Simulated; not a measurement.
The reference is ZnSe in the zinc blende structure (space group F-43m, No. 216; a = 5.733 Å). Axes: x, y, z lie along the cube axes.

The values are results of PBE (PAW, no spin-orbit coupling), not measurements.

Before the change:

The valley order is Γ 1.15 eV; L along ⟨111⟩ 2.49 eV. The electron mass is 0.090 mₑ (at Γ) and the pressure comes out as 0.0 kbar.

Now apply this change: biaxial strain +3.00 %, plane normal [001], relaxed out of plane (Cartesian); in-plane vectors clamped, the third vector and the atoms free.

Q: How does this affect the valley order?

A: The valley order (the lowest conduction-band minima on the path, energy above the VBM, named in the base's zone) changes from Γ 1.15 eV; L along ⟨111⟩ 2.49 eV to Γ 0.91 eV; L along [1-1-1] 2.27 eV.

Q: What happens to the electron mass?

A: The electron mass changes from 0.090 mₑ (at Γ) to 0.079 mₑ out of plane, 0.086 mₑ in plane (at Γ).

Q: Predict the new pressure.

A: The pressure (mean of the normal stresses, compression positive) goes from zero to -13.4 kbar.

The levels and masses belong to the bands next to the band gap. Effective masses come from finite differences of ±0.01 Å⁻¹. Stability against distortions was not tested.
